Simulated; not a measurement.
# MoGe2 (model structure, started from the MoSi2 type, I4/mmm, No. 139, 3 atoms in the cell): equilibrium volume per atom by level of theory

No measured value is used here.

```
level (code)         value (Å³/atom)
-------------------  ---------------
PBE                     ___
PBEsol                14.83
PBE-D3(BJ)            14.85
```

Some entries are withheld; supply them.


- PBE, value (Å³/atom): 15.38

The program's density-functional and Hartree–Fock values are scalar-relativistic unless marked +SOC, with PAW data made under PBE.

A model structure was made by putting elements into a prototype or built by hand; it is no filed structure, need not be a known phase, and can be a saddle point held by its symmetry.
